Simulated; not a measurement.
Take CaF$_{2}$ in the fluorite structure (space group Fm-3m, No. 225) as the base.

```
CaF2
1.0
    0.00000     2.75548     2.75548
    2.75548     0.00000     2.75548
    2.75548     2.75548     0.00000
Ca F
1 2
Direct
  0.00000   0.00000   0.00000
  0.25000   0.25000   0.25000
  0.75000   0.75000   0.75000
```

Cartesian axes are those of the cell as printed.

All numbers come from an electronic-structure code, PBE, PAW, cutoff 420 eV, no spin-orbit coupling.

For the base:

The volume per atom comes out as 13.95 Å³.

It is then changed as follows: uniaxial stress, 2 GPa tension along z, with the cell and atoms free to relax against it.

### Question
What does the calculation give for the volume per atom, energy relative to the base and mean lateral Poisson ratio after the change?

### Answer
The volume per atom grows by 0.12 Å³ (13.95 Å³ → 14.07 Å³); the energy rises by 1.3 meV/atom; the mean lateral Poisson ratio is 0.20.

Load acts through the strain it causes; cell and atoms are relaxed under it. Stability under load was not tested beyond the relaxation.
